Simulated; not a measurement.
Take KTaO3 in the cubic perovskite structure (space group Pm-3m, No. 221; a = 3.989 Å) as the base.

Modification: hole doping at 1.0×10^22 cm⁻³ (0.635 per cell), with a uniform compensating background at fixed cell and a 300 K Fermi–Dirac width.

All numbers come from DFT with r2SCAN, PAW potentials and a 500 eV plane-wave cutoff, no spin polarisation, no spin-orbit coupling, earlier PAW set.

Base, band edges from the VBM (valence, conduction): M -0.04, 5.50; R 0.00, 6.94; X -0.88, 2.79; Γ -0.65, 2.64 eV.

Task: Give the band edges at the high-symmetry points of the new zone, measured from its valence-band maximum.

Result: 
| point | valence edge (eV) | conduction edge (eV) |
|---|---|---|
| Γ | -0.64 | 3.00 |
| X | -0.87 | 3.14 |
| M | -0.03 | 5.71 |
| R | 0.00 | 7.15 |

The separation between the band edges is 3.00 eV, indirect, R → Γ. The Fermi level lies 0.25 eV below the valence-band maximum, so the doped crystal is metallic.

Carriers are added with a uniform compensating background; total energy and stress of such cells depend on the potential's zero and are not compared; many-body gap narrowing is missing at this level. With Ta present, leaving out spin-orbit coupling can change the band edges. Stability against distortions was not tested.
